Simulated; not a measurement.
Input and output of a self-consistent single point for HfCo (Pm-3m, 2 atoms in the cell) (unnamed code).

Level of theory: PBEsol, default PAW files made with PBE (plane waves; the unnamed code).

```
HfCo
1.0
    3.16400     0.00000     0.00000
    0.00000     3.16400     0.00000
    0.00000     0.00000     3.16400
Hf Co
1 1
Direct
  0.50000   0.50000   0.50000
  0.00000   0.00000   0.00000
```
Moments meant for the start (each program seeds them in its own way; μB, in the order of the atoms Hf Co): 0.0 3.0.

Reference input (self-consistent single point, DFT, PBEsol, plane waves, default PAW files made with PBE): kpoints.mp_grid.grid = 7 7 7; hamiltonian.xc = pbesol; hamiltonian.pseudopotentials = {kind: paw} (the program's default PAW files); magnetization.spin_polarized = true; scf.occupations.method = fermi_dirac; scf.occupations.width = 0.1 eV. This run's input differs from it in these lines:

```diff
@@ -20,3 +20,3 @@
     method: fermi_dirac
-    width: 0.1 eV
+    width: 0.025 eV
 output:
```

The program printed (abridged):

```
SCF iter   1: F=—  HF=-20691.807040 eV  |F-HF|=—  |Δ(HF+E_count)|=         —  Δρ=1.67e-1 (↑1.67e-1 ↓1.13e-1)  dr2=1.21e0  dr2_m=5.44e0  M=0.965 μB ∫|m|=1.432 μB  β_m=0.30  ethr=2.80e-3  ⟨swp⟩=1.0  Hψ=5490  notcnv=0
Mixer restart at iter 1: flushing history
all-band conjugate gradients solve this SCF's bands
preconditioner: auto → Resta (q_TF=auto, 2.871 Å⁻¹)
   [... lines left out ...]
SCF iter  13: F=—  HF=-20691.753609 eV  |F-HF|=—  |Δ(HF+E_count)|=   3.60e-9  Δρ=4.71e-6 (↑2.93e-6 ↓4.71e-6)  dr2=1.16e-8  dr2_m=2.62e-10  M=0.761 μB ∫|m|=0.897 μB  β_m=0.79  ethr=3.17e-11  ⟨swp⟩=2.0  Hψ=1984  notcnv=0  defer=49
SCF iter  14: F=-20691.753609 eV  HF=-20691.753609 eV  |F-HF|=1.96e-9  |Δ(HF+E_count)|=   1.24e-9  Δρ=2.28e-6 (↑9.39e-7 ↓2.28e-6)  dr2=2.26e-9  dr2_m=1.48e-10  M=0.761 μB ∫|m|=0.897 μB  ethr=2.71e-11  ⟨swp⟩=7.9  Hψ=4259  notcnv=0
SCF 1 converged in 14 iterations: F = -20691.753609 eV  dr2 = 2.26e-9
Magnetization: 0.7610 μB (21.8805 up, 21.1195 down)
Absolute magnetization: 0.8972 μB (∫|ρ↑−ρ↓|, with the PAW one-centre terms)
Spin contamination: 0.0464 ħ² per cell (⟨S²⟩ above its minimum at these occupations)
Per-site moments (μB) at R_I (Å): [(-0.01769882183135874, 1.13029305574926), (0.8244732063378362, 1.13029305574926)]
Free energy (F): -20691.753609 eV
Internal energy: -20691.748761 eV  (E = F + TS)
E sigma→0 (E₀):  -20691.751185 eV
Entropy (-TS):   -0.004848 eV (-2.424 meV/atom)
Fermi energy:    20.508445 eV
--- Forces (eV/Å), atoms counted from 1 ---
  atom   1  Hf     0.00000000    -0.00000000     0.00000000
  atom   2  Co    -0.00000000     0.00000000    -0.00000000
--- Stress (GPa, compression-positive) ---
       -7.305541       0.000000       0.000000
        0.000000      -7.305541       0.000000
        0.000000       0.000000      -7.305541
  P = ⅓ Tr σ = -7.3055 GPa (-73.055 kbar)
  The stress holds the Pulay correction. Without it, at fixed plane waves, as pw.x and ABINIT print it: P = -7.4089 GPa
```

The run converged in 14 iterations. Against the reference run the free energy goes up by 16.2 meV/atom, the pressure goes from -7.17 to -7.31 GPa and the size of the net moment goes from 0.31 to 0.38 μB/atom. The rise in free energy comes from the smaller entropy term (-TS); a lower internal energy offsets part of it. The moment isn't a property to rely on: HfCo in this structure is a paramagnet in experiment, no non-magnetic solution was compared here, and a 7 × 7 × 7 mesh is coarse for a metal at a width of 0.025 eV, so the moment and its change with the width may shift on a denser mesh.

The starting cell comes from a database of published, mostly measured structures (it also holds non-ambient and calculated ones), without a prior relaxation at this level. With one magnetic atom in the cell only a parallel order is possible. With a pressure of about -7 GPa the cell is away from its equilibrium volume at this level. The unnamed code's pressure includes its estimate of the finite-basis (Pulay) stress.

Keys are those of the unnamed code.
